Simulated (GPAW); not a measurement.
**Parameter sweep on In2CuAgS4 (I-4, 8 atoms in the cell)**

Space group I-4 (No. 82); a = b = 5.7401 Å, c = 11.4066 Å, α = β = γ = 90.00°

| atom | site | symmetry | x | y | z |
|---|---|---|---|---|---|
| In | 2c | -4.. | 0.0000 | 0.5000 | 0.2500 |
| In | 2b | -4.. | 0.0000 | 0.0000 | 0.5000 |
| Cu | 2a | -4.. | 0.0000 | 0.0000 | 0.0000 |
| Ag | 2d | -4.. | 0.5000 | 0.0000 | 0.2500 |
| S | 8g | 1 | 0.2599 | 0.2679 | 0.3831 |
(The calculation used a cell of 8 atoms; values per cell refer to that cell.)

Base run A: PBEsol, GPAW PAW datasets PBEsol (made by gpaw-setup) (GPAW), self-consistent single point.

Its settings: mode = pw; ecut = 850 eV; xc = PBEsol; kpts = 3 3 3; mesh shift (steps) = 0 0 0; occupations.name = methfessel-paxton; occupations.width = 0.272 eV; occupations.order = 0; nbands = -4; convergence.bands = -2; symmetry.symmorphic = false; symmetry.tolerance = 0.0005; maxiter = 120.

The starting cell comes from a database of computed structures (which also holds hypothetical and non-ambient phases and stackings), without a prior relaxation at this level. Spin polarisation is off. In the base run, with a pressure of about -3 GPa the cell is away from its equilibrium volume at this level. The run gives no clean gap (levels at the Fermi energy touch, overlap or are partly filled at this smearing), which alone does not show that the compound is a metal. Without a gap this mesh is coarse (it stands for a supercell whose shortest vector is 17 Å).

Absolute energies have different zeros for different potentials, functionals, Hubbard and dispersion terms and are not compared across them.

Run A gave: pressure (GPa) -3.11; largest force (eV/Å) 0.084.

Runs:
- B: xc: PBEsol → M06-L; nbands: -4 → -12; convergence.bands: -2 → default; potentials: GPAW PAW datasets PBE (gpaw-data 1.0.1) [M06-L]
- C: xc: PBEsol → SCAN; nbands: -4 → -12; convergence.bands: -2 → default; potentials: GPAW PAW datasets PBE (gpaw-data 1.0.1) [SCAN]
- D: xc: PBEsol → vdW-DF (libvdwxc); nbands: -4 → -12; convergence.bands: -2 → default; potentials: GPAW PAW datasets revPBE (gpaw-data 1.0.1) [vdW-DF]
- E: xc: PBEsol → optB88-vdW (libvdwxc); nbands: -4 → -12; convergence.bands: -2 → default; potentials: GPAW PAW datasets PBE (gpaw-data 1.0.1) [optB88-vdW]

Question: What does run C change against A?

Answer: The pressure goes from -3.11 to -2.32 GPa and the largest force goes from 0.084 to 0.158 eV/Å.

Question: What does run E change against A?

Answer: The pressure goes from -3.11 to 0.52 GPa and the largest force moves little (0.084 to 0.085 eV/Å).

| run | pressure (GPa) | largest force (eV/Å) |
|---|---|---|
| A | -3.11 | 0.084 |
| B | -1.06 | 0.451 |
| C | -2.32 | 0.158 |
| D | 4.03 | 0.143 |
| E | 0.52 | 0.085 |
